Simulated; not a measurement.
## Short convergence ladders for a (110) slab of MoP (cut from a parent of space group no. 187; 10 atoms in the cell)

```yaml
crystal:
  lattice:
    - [3.17273, 0.00000, 0.00000]
    - [0.00000, 5.58596, 0.00000]
    - [0.00000, 0.00000, 20.45008]
  atoms:
    - { symbol: Mo, position: [0.00000, 0.25000, 0.34230] }
    - { symbol: P, position: [0.50000, 0.58333, 0.34230] }
    - { symbol: Mo, position: [0.00000, 0.75000, 0.42115] }
    - { symbol: P, position: [0.50000, 0.08333, 0.42115] }
    - { symbol: Mo, position: [0.00000, 0.25000, 0.50000] }
    - { symbol: P, position: [0.50000, 0.58333, 0.50000] }
    - { symbol: Mo, position: [0.00000, 0.75000, 0.57885] }
    - { symbol: P, position: [0.50000, 0.08333, 0.57885] }
    - { symbol: Mo, position: [0.00000, 0.25000, 0.65770] }
    - { symbol: P, position: [0.50000, 0.58333, 0.65770] }
```

Base method: PBEsol, default PAW files made with PBE (plane waves).

Base settings: basis.ecutwfc = 420 eV; kpoints.mp_grid.grid = 6 3 1; hamiltonian.xc = pbesol; hamiltonian.pseudopotentials = {kind: paw} (the program's default PAW files); scf.occupations.method = gaussian; scf.occupations.width = 0.1 eV.

The count of work is k-points × plane waves × bands × iterations; it is no time. 

**The vacuum**

The mesh stays at the base's, so the ladder's end is converged at best in this setting alone.

Only quantities that move along the ladder and can be compared are tabulated.

| vacuum between outermost atoms (Å) | free energy less the last step's (meV/atom) | largest difference of a force vector from the last step's (eV/Å) | count of work / last |
|---|---|---|---|
| 3.0 | -129.07 | 1.975 | 0.23 |
| 4.0 | -34.25 | 0.653 | 0.26 |
| 5.0 | -5.31 | 0.281 | 0.31 |
| 6.0 | 0.79 | 0.027 | 0.34 |
| 7.0 | 0.49 | 0.008 | 0.37 |
| 8.0 | 0.18 | 0.003 | 0.40 |
| 10.0 | 0.02 | 0.000 | 0.45 |
| 12.0 | 0.00 | 0.000 | 0.50 |
| 14.0 | 0.01 | 0.000 | 0.56 |
| 17.0 | 0.00 | 0.000 | 0.64 |
| 20.0 | 0.00 | 0.000 | 0.73 |
| 25.0 | 0.01 | 0.000 | 0.86 |
| 30.0 | 0.00 | 0.000 | 1.0 |

Smallest vacuum between outermost atoms (Å) that holds the forces within 0.005 eV/Å of the last step, with all finer ones: 8.0, at 0.40 of the last step's count of work; the step before is off by 0.008 eV/Å.

Smallest vacuum between outermost atoms (Å) that holds the free energy within 1 meV/atom of the last step, with all finer ones: 6.0, at 0.34 of the last step's count of work; the step before is off by 5.3 meV/atom.

**The plane-wave cutoff**

The mesh stays at the base's, so the ladder's end is converged at best in this setting alone.

Only quantities that move along the ladder and can be compared are tabulated.

| basis.ecutwfc | free energy less the last step's (meV/atom) | largest difference of a force vector from the last step's (eV/Å) | count of work / last |
|---|---|---|---|
| 210 eV | 1489.40 | 0.485 | 0.14 |
| 250 eV | 385.72 | 0.042 | 0.16 |
| 295 eV | 63.46 | 0.032 | 0.21 |
| 355 eV | 4.39 | 0.003 | 0.27 |
| 420 eV | 0.69 | 0.001 | 0.35 |
| 505 eV | 0.24 | 0.000 | 0.47 |
| 630 eV | 0.05 | 0.000 | 0.65 |
| 840 eV | 0.00 | 0.000 | 1.0 |

Coarsest basis.ecutwfc that holds the free energy within 0.5 meV/atom of the last step, with all finer ones: 505 eV; the step before is off by 0.69 meV/atom.

Coarsest basis.ecutwfc that holds the forces within 0.01 eV/Å of the last step, with all finer ones: 355 eV, at 0.27 of the last step's count of work; the step before is off by 0.032 eV/Å.

On the base run: the starting cell comes from a database of computed structures (which also holds hypothetical and non-ambient phases and stackings), without a prior relaxation at this level. The slab is cut from that crystal, and its faces are unrelaxed. Its lattice was rescaled by up to half a per cent. Spin polarisation is off; with an odd number of electrons in the cell that forces a metal, and a magnetic state may lie lower. In the base run, forces exceed 1 eV/Å. Without a gap this mesh is coarse (it stands for a supercell whose shortest in-plane vector is 17 Å).

Left out of this page: 1 run of the series outside the window shown, repeating another row's setting, or not comparable.

Keys are those of the program.
